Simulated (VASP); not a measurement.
BAs: energy against volume

BAs (zinc blende, F-43m, 13.707 Å³/atom and stress up to 0.01 GPa in the relaxed cell, cube axes along x, y and z) under an equal strain ε along all three axes. r2SCAN in VASP (plane waves, PAW), 600 eV, 12×12×12 Γ-centred mesh, Gaussian smearing 0.05 eV; ions are relaxed, or left where forces stay under 0.02 eV/Å, within the symmetry of each cell.

Here V stands for volume and E for E less E0.

| volume (Å³/atom) | E less E0 (meV/atom) | pressure (GPa) |
|---|---|---|
| 12.901 | 23.57 | 9.77 |
| 13.099 | 13.10 | 7.09 |
| 13.300 | 5.77 | 4.57 |
| 13.502 | 1.45 | 2.21 |
| 13.707 | 0.00 | 0.01 |
| 13.914 | 1.29 | -2.06 |
| 14.122 | 5.19 | -3.99 |
| 14.333 | 11.58 | -5.79 |
| 14.546 | 20.35 | -7.47 |
| 14.978 | ? | ? |

Using the third-order Birch-Murnaghan form, a cubic in V^(-2/3), estimate the missing E at V = 14.978 from the other rows, showing the fit.

With u = V^(-2/3) - 0.175, the rows have u = 0.006796, 0.004959, 0.003142, 0.001360, -0.000402, -0.002138, -0.003840, -0.005524, -0.007182. Least squares gives E = 0.085 + 393.61·u + 449138·u² + 204142·u³. Residuals (row less fit): 0.002, -0.007, 0.008, -0.002, 0.001, -0.004, 0.005, -0.002, 0.000; standard error 0.006 (degrees of freedom: 5). Its minimum lies at u = -0.000438, so V0 = (0.174562)^(-3/2) = 13.71. There d²E/du² = 897700 and d³E/du³ = 1225000, so B0 = (4/9) × 13.71^(-7/3) × 897700 × 0.160218 = 142 GPa (the last factor turns the table's units into GPa). At the withheld row, u = -0.010425, so E = 0.085 + 393.61 × (-0.010425) + 449138 × (-0.010425)² + 204142 × (-0.010425)³ = 44.563 meV/atom. The calculation gives 44.56 meV/atom, which the fit meets to the printed digits. The row lies outside the fitted rows, so this is an extrapolation. The scatter of the fitted rows lies at the last printed digit.

Other structures, which can take over under pressure, weren't tried. The same form fitted to the pressure column gives B0' = 4.1. Rows are the converged runs of the series near zero and its far end; series whose fitted rows scatter by over a few per cent of the range, as at a crossing or softening among them, aren't shown in this form.
